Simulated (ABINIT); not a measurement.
**ABINIT run on Li₃C (Fm-3m, 4 atoms in the cell): self-consistent single point**

Level of theory: PBEsol, norm-conserving pseudopotentials (PseudoDojo nc-sr-04 PBEsol standard) (plane waves; ABINIT 10.0.3).

Input:

```
# Li3C, PseudoDojo nc-sr-04 PBEsol standard
pp_dirpath "./"
pseudos "Li.upf, C.upf"
acell 3*1.0
rprim
        -0.0000000000    4.9887730341    4.9887730341
         4.9887730341   -0.0000000000    4.9887730341
         4.9887730341    4.9887730341   -0.0000000000
natom 4
ntypat 2
znucl 3 6
typat 1 1 1 2
xcart
         7.4831595511    7.4831595511    7.4831595511
         2.4943865170    2.4943865170    2.4943865170
         4.9887730341    4.9887730341    4.9887730341
         0.0000000000    0.0000000000    0.0000000000
ecut 41
ixc -116133
occopt 7
tsmear 0.136 eV
nband 12
kptopt 1
ngkpt 7 7 7
nshiftk 1
shiftk 0 0 0
nstep 50
tolvrs 1.0e-12
prtwf 0
prtden 0
prtvol 1
enunit 2
```

Output (repeated stretches shortened):

```
 Symmetries : space group Fm -3 m (#225); Bravais cF (face-center cubic)

 -outvars: echo values of preprocessed input variables --------
            acell      1.0000000000E+00  1.0000000000E+00  1.0000000000E+00 Bohr
             ecut      4.10000000E+01 Hartree
           enunit           2
              ixc     -116133
         kptrlatt        7    0    0      0    7    0      0    0    7
          kptrlen      4.93863334E+01
            natom           4
            nband          12
            ngfft          45      45      45
             nkpt          20
            nstep          50
             nsym          48
           ntypat           2
           occopt           7
            rprim     -0.0000000000E+00  4.9887730341E+00  4.9887730341E+00
                       4.9887730341E+00 -0.0000000000E+00  4.9887730341E+00
                       4.9887730341E+00  4.9887730341E+00 -0.0000000000E+00
          spgroup         225
           tolvrs      1.00000000E-12
           tsmear      4.99790825E-03 Hartree
            typat      1  1  1  2
             xred      7.5000000000E-01  7.5000000000E-01  7.5000000000E-01
                       2.5000000000E-01  2.5000000000E-01  2.5000000000E-01
                       5.0000000000E-01  5.0000000000E-01  5.0000000000E-01
                       0.0000000000E+00  0.0000000000E+00  0.0000000000E+00
            znucl        3.00000    6.00000

== DATASET  1 ==================================================================

 Real(R)+Recip(G) space primitive vectors, cartesian coordinates (Bohr,Bohr^-1):
 R(1)=  0.0000000  4.9887730  4.9887730  G(1)= -0.1002250  0.1002250  0.1002250
 R(2)=  4.9887730  0.0000000  4.9887730  G(2)=  0.1002250 -0.1002250  0.1002250
 R(3)=  4.9887730  4.9887730  0.0000000  G(3)=  0.1002250  0.1002250 -0.1002250
 Unit cell volume ucvol=  2.4831973E+02 bohr^3
 Angles (23,13,12)=  6.00000000E+01  6.00000000E+01  6.00000000E+01 degrees

 getcut: wavevector=  0.0000  0.0000  0.0000  ngfft=  45  45  45
         ecut(hartree)=     41.000   => boxcut(ratio)=   2.16365

12 -116133 1 -1 1944                          pspcod,pspxc,lmax,lloc,mmax
     nproj     2     2

12 -116133 1 -1 1248                          pspcod,pspxc,lmax,lloc,mmax
     nproj     2     2

   1.58273477E+02                                ecore*ucvol(ha*bohr**3)

_setup2: Arith. and geom. avg. npw (full set) are    3114.009    3113.992

--- !BeginCycle
solver: {iscf: 7, nstep: 50, nline: 4, wfoptalg: 0, }
tolerances: {tolvrs: 1.00E-12, }
...

     iter   Etot(hartree)      deltaE(h)  residm     vres2
 ETOT  1  -27.352519823284    -2.735E+01 8.170E-02 2.483E+02
 ETOT  2  -27.379915093713    -2.740E-02 1.720E-03 1.504E+02
 ETOT  3  -27.399475009054    -1.956E-02 5.138E-04 1.044E+00
 ETOT  4  -27.399561819982    -8.681E-05 5.947E-04 9.361E-03
 ETOT  5  -27.399562305811    -4.858E-07 4.885E-05 5.187E-04
 ETOT  6  -27.399562322732    -1.692E-08 9.876E-05 3.445E-06
 ETOT  7  -27.399562322976    -2.435E-10 6.667E-06 1.292E-07
 ETOT  8  -27.399562322992    -1.634E-11 1.377E-05 4.204E-10
 ETOT  9  -27.399562322992    -2.842E-13 9.146E-07 8.629E-12
 ETOT 10  -27.399562322992     3.908E-13 1.897E-06 3.413E-14

 At SCF step   10       vres2   =  3.41E-14 < tolvrs=  1.00E-12 =>converged.

 Cartesian components of stress tensor (hartree/bohr^3)
  sigma(1 1)=  4.39015845E-05  sigma(3 2)=  0.00000000E+00
  sigma(2 2)=  4.39015845E-05  sigma(3 1)=  0.00000000E+00
  sigma(3 3)=  4.39015845E-05  sigma(2 1)=  0.00000000E+00

 ----iterations are completed or convergence reached----

 reduced coordinates (array xred) for    4 atoms
       0.750000000000      0.750000000000      0.750000000000
       0.250000000000      0.250000000000      0.250000000000
       0.500000000000      0.500000000000      0.500000000000
       0.000000000000      0.000000000000      0.000000000000
 cartesian forces (eV/Angstrom) at end:
    1     -0.00000000000000    -0.00000000000000    -0.00000000000000
    2     -0.00000000000000    -0.00000000000000    -0.00000000000000
    3     -0.00000000000000    -0.00000000000000    -0.00000000000000
    4     -0.00000000000000    -0.00000000000000    -0.00000000000000
 frms,max,avg= 0.0000000E+00 0.0000000E+00   0.000E+00  0.000E+00  0.000E+00 e/A
 length scales=  1.000000000000  1.000000000000  1.000000000000 bohr
              =  0.529177208590  0.529177208590  0.529177208590 angstroms
 Fermi (or HOMO) energy (hartree) =   0.09480   Average Vxc (hartree)=  -0.35620
 Eigenvalues (hartree) for nkpt=  20  k points:
 kpt#   1, nband= 12, wtk=  0.00292, kpt=  0.0000  0.0000  0.0000 (reduced coord)
  -1.56392   -1.51742   -1.51442   -0.23974    0.13011    0.13011    0.13011    0.28218
   0.33772    0.33772    0.33772    0.42604
      occupation numbers for kpt#   1
   2.00000    2.00000    2.00000    2.00000    0.00000    0.00000    0.00000    0.00000
   0.00000    0.00000    0.00000    0.00000
 prteigrs : prtvol=0 or 1, do not print more k-points.

 Fermi (or HOMO) energy (eV) =   2.57955   Average Vxc (eV)=  -9.69277
 Eigenvalues (   eV  ) for nkpt=  20  k points:
 kpt#   1, nband= 12, wtk=  0.00292, kpt=  0.0000  0.0000  0.0000 (reduced coord)
 -42.55633  -41.29106  -41.20944   -6.52360    3.54046    3.54046    3.54046    7.67838
   9.18973    9.18973    9.18973   11.59303
 prteigrs : prtvol=0 or 1, do not print more k-points.

--- !EnergyTerms
comment             : Components of total free energy in Hartree
kinetic             :  1.95262606226650E+01
hartree             :  4.77518295384766E+00
xc                  : -7.01472599650057E+00
Ewald energy        : -1.55489370688927E+01
psp_core            :  6.37377766031029E-01
local_psp           : -1.60494351030596E+01
non_local_psp       : -1.37244586874176E+01
internal            : -2.73987355133269E+01
'-kT*entropy'       : -8.26809664830465E-04
total_energy        : -2.73995623229917E+01
total_energy_eV     : -7.45580007966922E+02
band_energy         : -9.38190917529756E+00
...

-Cartesian components of stress tensor (GPa)         [Pressure= -1.2916E+00 GPa]
- sigma(1 1)=  1.29162899E+00  sigma(3 2)=  0.00000000E+00
- sigma(2 2)=  1.29162899E+00  sigma(3 1)=  0.00000000E+00
- sigma(3 3)=  1.29162899E+00  sigma(2 1)=  0.00000000E+00

 Calculation completed.
```

The run converged in 10 iterations. It was done without spin polarisation, so it doesn't show whether a magnetic state lies lower.

The starting cell comes from a database of computed structures (which also holds hypothetical and non-ambient phases and stackings), without a prior relaxation at this level.

Cost on one core of a shared machine: roughly 30 s.
